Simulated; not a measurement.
## KBr: biaxial strain +0.42 %, plane normal [111], relaxed out of plane

Take KBr in the rock salt structure (space group Fm-3m, No. 225; a = 6.7055 Å) as the base. Axes: x, y, z lie along the cube axes.

Modification: biaxial strain +0.42 %, plane normal [111], relaxed out of plane (Cartesian); in-plane vectors clamped, the third vector and the atoms free.

Calculations: PBE (plane waves to 420 eV, PAW, without spin-orbit coupling). Γ-centred 9×9×9 mesh, Fermi–Dirac width 0.05 eV.

| quantity | base | changed | shift |
|---|---|---|---|
| volume per atom | 37.69 Å³ | 37.85 Å³ | +0.16 Å³ |
| space group | Fm-3m (No. 225) | R-3m (No. 166) | – |
| energy relative to the base (free energy F) | 0 meV/atom | +0.1 meV/atom | +0.1 meV/atom |
| pressure (mean of the normal stresses, compression positive) | 0.0 kbar | -0.6 kbar | -0.6 kbar |
| band gap | 4.31 eV | 4.29 eV | -0.02 eV |
| gap character | direct at Γ | direct at Γ | – |
| electron mass | 0.39 mₑ (at Γ) | 0.39 mₑ (at Γ) | – |
| valence-band top at Γ (three highest levels, from the VBM) | 0.00, 0.00, 0.00 eV | 0.00, -0.02, -0.02 eV | – |
| out-of-plane strain | – | -0.41 % | – |

Final structure (turned so that z lies along the plane normal):

```
CELL_PARAMETERS angstrom
      4.76140     0.00000     0.00000
      2.38070     4.12349     0.00000
      2.38070    -1.37450     3.85555
ATOMIC_POSITIONS crystal
  K  0.00000 0.00000 0.00000
  Br 0.00000 0.50000 0.50000
```

Masses are band curvatures over ±0.01 Å⁻¹ around the edge. No phonon test of stability was made. Labels are those of the standard path for the cell's own space group.

The program is a quantum-chemistry and plane-wave code.
